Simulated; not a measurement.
Take CrB4 (space group Immm, No. 71; non-magnetic) as the base.

```yaml
crystal:
  lattice:
    - [-1.41487, 2.35399, 2.73133]
    - [1.41487, -2.35399, 2.73133]
    - [1.41487, 2.35399, -2.73133]
  atoms:
    - { symbol: Cr, position: [0.00000, 0.00000, 0.00000] }
    - { symbol: B, position: [0.53823, 0.34232, 0.19591] }
    - { symbol: B, position: [0.46177, 0.65768, 0.80409] }
    - { symbol: B, position: [0.14640, 0.34232, 0.80409] }
    - { symbol: B, position: [0.85360, 0.65768, 0.19591] }
```

Cartesian axes are those of the cell as printed.

Calculations: PBEsol/PAW, scalar-relativistic without spin-orbit coupling.

Base values:

```
Property                         Value
-----------------------------  -------
Pressure                       0.0 GPa
Shortest interatomic distance  1.723 Å
```

It is then changed as follows: biaxial strain −0.85 %, plane normal [001], relaxed out of plane (Cartesian); in-plane vectors clamped, the third vector and the atoms free.

**Question.** How does this affect the pressure?

**Answer.** The pressure (mean of the normal stresses, compression positive) goes from zero to 4.0 GPa.

**Question.** Estimate the effect on the energy relative to the base.

**Answer.** The energy grows by 2.3 meV/atom.

**Question.** What does the calculation give for the shortest interatomic distance after the change?

**Answer.** The shortest interatomic distance decreases by 0.002 Å (1.723 Å → 1.721 Å).

Without a gap, meshes like the base's 13×13×13 leave anisotropic stresses uncertain by several tenths of a GPa, and small strain energies with them. Whether these cells are dynamically stable was not tested. Starting moments died away, wholly or in part, for the base; another magnetic solution may exist. All final runs are without spin polarisation.
